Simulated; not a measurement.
Starting structure for Br on the 1x1 (100) surface of rock-salt TiC (cut with top plane C + Ti), one in a 2x2 cell, started at the site 'top Ti'.

Host crystal: rock-salt TiC, a metal or without a clear band gap (PBE).

```yaml
crystal:
  lattice:
    - [6.12783, 0.00000, 0.00000]
    - [0.00000, 6.12783, 0.00000]
    - [0.00000, 0.00000, 25.50000]
  atoms:
    - { symbol: C, position: [0.00000, 0.00000, 0.37102] }
    - { symbol: C, position: [0.00000, 0.50000, 0.37102] }
    - { symbol: C, position: [0.50000, 0.00000, 0.37102] }
    - { symbol: C, position: [0.50000, 0.50000, 0.37102] }
    - { symbol: Ti, position: [0.25000, 0.25000, 0.37574] }
    - { symbol: Ti, position: [0.25000, 0.75000, 0.37574] }
    - { symbol: Ti, position: [0.75000, 0.25000, 0.37574] }
    - { symbol: Ti, position: [0.75000, 0.75000, 0.37574] }
    - { symbol: C, position: [0.25000, 0.25000, 0.45751] }
    - { symbol: C, position: [0.25000, 0.75000, 0.45751] }
    - { symbol: C, position: [0.75000, 0.25000, 0.45751] }
    - { symbol: C, position: [0.75000, 0.75000, 0.45751] }
    - { symbol: Ti, position: [0.00000, 0.00000, 0.45820] }
    - { symbol: Ti, position: [0.00000, 0.50000, 0.45820] }
    - { symbol: Ti, position: [0.50000, 0.00000, 0.45820] }
    - { symbol: Ti, position: [0.50000, 0.50000, 0.45820] }
    - { symbol: C, position: [0.00000, 0.00000, 0.54249] }
    - { symbol: C, position: [0.00000, 0.50000, 0.54249] }
    - { symbol: C, position: [0.50000, 0.00000, 0.54249] }
    - { symbol: C, position: [0.50000, 0.50000, 0.54249] }
    - { symbol: Ti, position: [0.25000, 0.25000, 0.54180] }
    - { symbol: Ti, position: [0.25000, 0.75000, 0.54180] }
    - { symbol: Ti, position: [0.75000, 0.25000, 0.54180] }
    - { symbol: Ti, position: [0.75000, 0.75000, 0.54180] }
    - { symbol: C, position: [0.25000, 0.25000, 0.62898] }
    - { symbol: C, position: [0.25000, 0.75000, 0.62898] }
    - { symbol: C, position: [0.75000, 0.25000, 0.62898] }
    - { symbol: C, position: [0.75000, 0.75000, 0.62898] }
    - { symbol: Ti, position: [0.00000, 0.00000, 0.62426] }
    - { symbol: Ti, position: [0.00000, 0.50000, 0.62426] }
    - { symbol: Ti, position: [0.50000, 0.00000, 0.62426] }
    - { symbol: Ti, position: [0.50000, 0.50000, 0.62426] }
    - { symbol: Br, position: [0.50000, 0.00000, 0.73722] }
```

The numbers are results of PBE (plane waves to 420 eV, PAW), not measurements.

Set-up: 33 atoms, 6.6 Å thick at the start under the adsorbate (thin: gaps and levels are the slab's own); mesh 5x5x1; 0.1 eV smearing; dipole correction on; 16 atoms held, the rest relaxed; held to the start's symmetry, so lower structures may exist; no spin, no spin-orbit, no U, no dispersion correction. Held atoms (counted from 1): 1, 2, 3, 4, 5, 6, 7, 8, 9, 10, 11, 12, 13, 14, 15, 16.

**Question.** Which atoms move most when this structure relaxes, how far, and what energy is gained?

**Answer.** the energy falls by 0.44 eV. At the end it is bonded to Ti. In PBE it is, or lies within 0.03 eV of, the lowest of the starts that converged. Moves over a fifth of the largest (Å, atoms counted from 1):

```json
[
 {"atom": "Ti31", "Δx": "0.00", "Δy": "0.00", "Δz": "0.23"},
 {"atom": "Br33", "Δx": "0.00", "Δy": "0.00", "Δz": "-0.17"}
]
```

Path of the relaxation:

```json
[
 {"step": "1", "E − E_final (eV)": "0.436", "largest force component (eV/Å)": "2.311"},
 {"step": "2", "E − E_final (eV)": "0.148", "largest force component (eV/Å)": "1.268"},
 {"step": "3", "E − E_final (eV)": "0.071", "largest force component (eV/Å)": "1.143"},
 {"step": "4", "E − E_final (eV)": "0.008", "largest force component (eV/Å)": "0.285"},
 {"step": "5", "E − E_final (eV)": "0.000", "largest force component (eV/Å)": "0.048"},
 {"step": "6", "E − E_final (eV)": "0.000", "largest force component (eV/Å)": "0.023"}
]
```
